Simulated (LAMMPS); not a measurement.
LAMMPS input (classical MD, pair style eam/alloy, file NiAlH_jea.eam.alloy):

```
units metal
atom_style atomic
atom_modify map array
boundary p p p
read_data cell.data
replicate 9 9 15
pair_style eam/alloy
pair_coeff * * NiAlH_jea.eam.alloy Ni Al H
mass 1 58.6934
mass 2 26.9815
mass 3 1.0080
neighbor 1.5 bin
neigh_modify every 1 delay 0 check yes one 6000 page 200000
timestep 0.002
compute xu all property/atom xu yu zu
thermo_style custom step temp pe etotal enthalpy press vol lx ly lz
thermo_modify norm no flush no
thermo 1000
velocity all create 950 12591967 dist gaussian mom yes
fix md0 all npt temp 950 3040 0.1 iso 30000 30000 1.0 drag 2.0
run 1500
unfix md0
fix md0 all npt temp 3040 3040 0.1 iso 30000 30000 1.0 drag 2.0
run 1000
unfix md0
fix md0 all npt temp 3040 3040 0.1 iso 30000 30000 1.0
run 3000
unfix md0
fix md0 all nvt temp 2180 2180 0.1
run 2000
unfix md0
fix md0 all npt temp 2180 2180 0.1 iso 0 0 1.0
run 7500
unfix md0
change_box all z delta -30 30 units box
fix mom all momentum 100 linear 1 1 1
fix md0 all nvt temp 2180 2180 0.1
run 7500
unfix md0
fix md0 all nvt temp 2180 2180 0.5
run 50000
unfix md0
```

cell.data:

```
AlNi

2 atoms
3 atom types

0 2.890000 xlo xhi
0 2.890000 ylo yhi
0 2.890000 zlo zhi

Masses

1 58.6934 # Ni
2 26.9815 # Al
3 1.0080 # H

Atoms # atomic

1 2 1.445000 1.445000 1.445000
2 1 0.000000 0.000000 0.000000
```

End of the log (thermodynamic rows thinned):

```
# run of 7500 steps: all nvt temp 2180 2180 0.1
   Step         temp           pe       etotal        press          vol           lx           ly           lz
  15050      2255.94     -9151.76     -8443.45     -3518.36      84356.7         28.1         28.1      106.833
  15350      2248.35     -9158.11     -8452.18     -1633.08      84356.7         28.1         28.1      106.833
  15650      2234.17     -9201.17      -8499.7      714.312      84356.7         28.1         28.1      106.833
  15950       2219.4     -9191.57     -8494.74     -1596.17      84356.7         28.1         28.1      106.833
  16250      2192.82     -9176.66     -8488.17     -886.152      84356.7         28.1         28.1      106.833
  16550      2197.34     -9200.05     -8510.15     -1484.38      84356.7         28.1         28.1      106.833
  16850      2214.37     -9219.62     -8524.37     -1622.51      84356.7         28.1         28.1      106.833
  17150      2144.99     -9204.56     -8531.09     -1685.08      84356.7         28.1         28.1      106.833
  17450      2119.23     -9193.02     -8527.63      -675.67      84356.7         28.1         28.1      106.833
  17750      2177.68     -9199.73        -8516      -1048.2      84356.7         28.1         28.1      106.833
  18050      2211.98     -9223.11     -8528.61     -1791.03      84356.7         28.1         28.1      106.833
  18350      2177.86     -9207.02     -8523.24     -1104.81      84356.7         28.1         28.1      106.833
  18650      2171.34     -9204.84     -8523.09     -954.814      84356.7         28.1         28.1      106.833
  18950      2160.88      -9195.6     -8517.14     -2197.14      84356.7         28.1         28.1      106.833
  19250       2204.4     -9187.85     -8495.73     -2208.71      84356.7         28.1         28.1      106.833
  19550      2142.36     -9185.24      -8512.6     -115.263      84356.7         28.1         28.1      106.833
  19850      2158.78     -9210.01     -8532.21      -1762.6      84356.7         28.1         28.1      106.833
  20150       2198.4     -9195.19     -8504.95     -2100.46      84356.7         28.1         28.1      106.833
  20450      2233.78     -9209.24     -8507.89     -600.735      84356.7         28.1         28.1      106.833
  20750      2156.07        -9209     -8532.05     -575.385      84356.7         28.1         28.1      106.833
  21050       2199.2     -9191.12     -8500.63     -2619.03      84356.7         28.1         28.1      106.833
  21350       2216.4     -9193.56     -8497.67      486.206      84356.7         28.1         28.1      106.833
  21650      2250.55     -9214.86     -8508.24     -397.143      84356.7         28.1         28.1      106.833
  21950      2196.69     -9212.02     -8522.32     -919.757      84356.7         28.1         28.1      106.833
  22250      2192.94     -9190.17     -8501.64     -1742.86      84356.7         28.1         28.1      106.833
# run of 50000 steps: all nvt temp 2180 2180 0.5
   Step         temp           pe          pxx          pyy          pzz
  22510      2239.32     -9216.82     -1371.14     -872.319      2180.84
  24510      2166.08     -9186.64     -3853.24     -3742.45     -3861.97
  26510      2197.26     -9196.41     -1877.51     -821.871     -1532.78
  28510       2161.1     -9192.13      1548.37      468.274      3238.65
  30510      2284.83     -9184.32     -913.191      -1632.9      1644.78
  32510      2237.57     -9204.19     -3839.47     -1721.88      837.447
  34510      2208.81     -9202.62     -577.951     -1946.23      1579.48
  36510      2192.56     -9219.25     -2499.16     -1040.68     -610.694
  38510       2175.8     -9210.73     -2228.55     -2504.72      -1108.1
  40510      2174.13     -9192.96     -470.681      1236.97      1006.05
  42510      2196.23     -9200.23     -2621.41      1059.07      2843.67
  44510      2216.67     -9193.24     -4103.38     -3998.26     -1454.87
  46510      2229.38      -9216.5     -698.405      2330.82      3378.21
  48510      2152.35     -9220.14      1116.42      2566.04      3852.81
  50510      2192.88     -9188.49     -1194.82     -279.213     -44.0875
  52510      2150.78     -9181.25     -2615.64     -3008.63     -512.271
  54510      2167.57     -9213.33     -4387.64      -3410.9     -803.887
  56510      2143.18     -9203.48      168.029     -3225.95     -1375.47
  58510      2193.33     -9192.39     -2936.19     -2619.15     -841.939
  60510      2137.27     -9205.06      25.7699     -1648.11       620.22
  62510       2180.2     -9232.85     -1709.67     -1067.12      607.464
  64510      2141.41     -9224.94     -5262.98     -3627.55     -942.322
  66510      2155.26     -9195.98     -791.013     -1395.54      -461.76
  68510      2188.95     -9179.66     -4952.46     -6039.93     -2576.63
  70510       2162.2     -9194.42     -3459.43     -1766.74     -3250.19
```

The surface tension is 1.07 ± 0.02 N/m and the excess potential energy of the surface is 1.1 J/m². The number density in the middle is 0.0664 Å⁻³.
